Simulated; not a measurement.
Start of a relaxation of (Ni,Pt)Ge alloy cell NiPt7Ge8 (MnP type start), prepared with a machine-learned potential:

```
CELL_PARAMETERS angstrom
     -5.49446     3.81985    -0.00914
      5.49446     3.81985     0.00914
     -0.00831    -3.81985    -6.51612
ATOMIC_POSITIONS crystal
  Ge 0.71023 0.45636 0.41659
  Ge 0.21019 0.96135 0.42154
  Ge 0.80843 0.04906 0.58998
  Ge 0.29091 0.53155 0.58998
  Ge 0.69040 0.45242 0.90858
  Ge 0.20615 0.96817 0.90858
  Ge 0.79055 0.04366 0.08420
  Ge 0.29180 0.53509 0.07689
  Pt 0.50085 0.99782 0.25229
  Pt 0.00447 0.50143 0.25229
  Pt 0.00355 0.49953 0.75308
  Pt 0.49481 0.00428 0.74909
  Pt 0.74796 0.75134 0.74930
  Ni 0.24837 0.25167 0.75004
  Pt 0.75074 0.74822 0.24880
  Pt 0.25058 0.24806 0.24880
```

Calculation: PBE (plane waves to 420 eV, PAW). Scalar-relativistic, without spin–orbit coupling; the runs are not spin-polarised. Its k-point mesh 6×6×6, Fermi–Dirac width 0.05 eV.

Held fixed: nothing of the cell; free forces relaxed under 0.03 eV/Å.

Question: What does it relax into, and how much energy is released?

Answer: The energy falls by 0.211 eV, and the end has space group Cm, which the start had and the run cannot lower.

```
CELL_PARAMETERS angstrom
     -5.39043     3.85012    -0.00848
      5.39043     3.85012     0.00848
     -0.00728    -3.85012    -6.57766
ATOMIC_POSITIONS crystal
  Ge 0.69645 0.46923 0.41568
  Ge 0.18857 0.98515 0.42372
  Ge 0.81899 0.03006 0.58911
  Ge 0.30906 0.52013 0.58911
  Ge 0.71267 0.43960 0.90975
  Ge 0.22014 0.94707 0.90975
  Ge 0.77251 0.06382 0.08633
  Ge 0.27927 0.54738 0.07665
  Pt 0.50477 0.00623 0.27809
  Pt 0.02186 0.52332 0.27809
  Pt 0.99876 0.48494 0.73369
  Pt 0.48427 0.99221 0.72648
  Pt 0.76231 0.76020 0.77251
  Ni 0.25922 0.25677 0.76600
  Pt 0.73455 0.73592 0.22252
  Pt 0.23660 0.23797 0.22252
```
